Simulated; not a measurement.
TaS2: S → P

Consider TaS2 in the CdI2 type structure (space group P-3m1, No. 164; a = 3.275 Å, c = 5.588 Å; layered, stacked along the Cartesian z axis).

Now apply this change: full substitution S → P, then cell and atoms are relaxed.

Method: PBEsol-D3(BJ), PAW, cutoff 420 eV, no SOC, earlier PAW set. Settings: 17×17×9 k-points, 0.05 eV Fermi–Dirac smearing, for the changed cell.

| quantity | base | changed | shift |
|---|---|---|---|
| volume per atom | 17.30 Å³ | 14.40 Å³ | -2.906 Å³ |
| density | 7.84 g/cm³ | 9.34 g/cm³ | +1.50 g/cm³ |
| lattice parameter a | 3.275 Å | 3.064 Å | -0.211 Å |
| c/a ratio | 1.706 | 1.734 | +0.028 |
| space group | P-3m1 (No. 164) | P-3m1 (No. 164) | – |
| shortest interatomic distance (base: Ta–S; changed: P–P) | 2.445 Å | 2.479 Å | +0.034 Å |
| band gap | zero | zero | – |

In the changed cell the P atoms bond across the former gap between the layers, so it is no longer layered; its shortest Ta–P distance is 2.515 Å. Both compounds were run in the undistorted three-atom cell, which can't hold the charge-density wave that real TaS2 of this type has already at room temperature. Stability against distortions was not tested. As relaxed here, TaP2 is a hypothetical phase, not in the database extracts checked. The final runs are not spin-polarised. An odd electron count without spin: TaP2 and TaS2.
